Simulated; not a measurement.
BP under load (space group R3m), PBE with spin-orbit coupling, rigid bands. Condition of this run: biaxial stress in (111) of 4 GPa (compression positive) (the target of the relaxation). Band gap 1.15 eV, N_c = 4.41e19 cm⁻³ and N_v = 1.54e19 cm⁻³ at 300 K, conductivity masses of 0.338 mₑ (electrons) and 0.400 mₑ (holes). Take k_BT = 0.02585 eV.

Q: What built-in voltage has an abrupt junction with N_A = 1e16 and N_D = 1e18 cm⁻³, all dopants ionised?

A: V_bi = E_g/e − (k_BT/e) ln(N_c N_v/(N_A N_D)) = 1.15 − 0.02585 × 11.13 = 0.86 V, for the computed gap.

Q: What thermal injection velocity √(2k_BT/πm) limits a ballistic channel?

A: 9.25e6 cm/s for electrons and 8.51e6 cm/s for holes, a ratio of √(m_h/m_e) = 1.09, for dilute carriers.

Q: Find the intrinsic carrier density and the intrinsic Fermi level.

A: n_i = √(N_c N_v) exp(−E_g/2k_BT) = 2.61e19 × exp(−22.24) = 5.7e9 cm⁻³. The level lies (k_BT/2) ln(N_v/N_c) = -14 meV from mid-gap (positive towards the conduction band). Each 0.1 eV added to the gap lowers n_i by a factor of 6.9.

Rigid bands with the computed gap; masses take one relaxation time for all states. Geometry: cell and atoms relaxed with PBEsol.
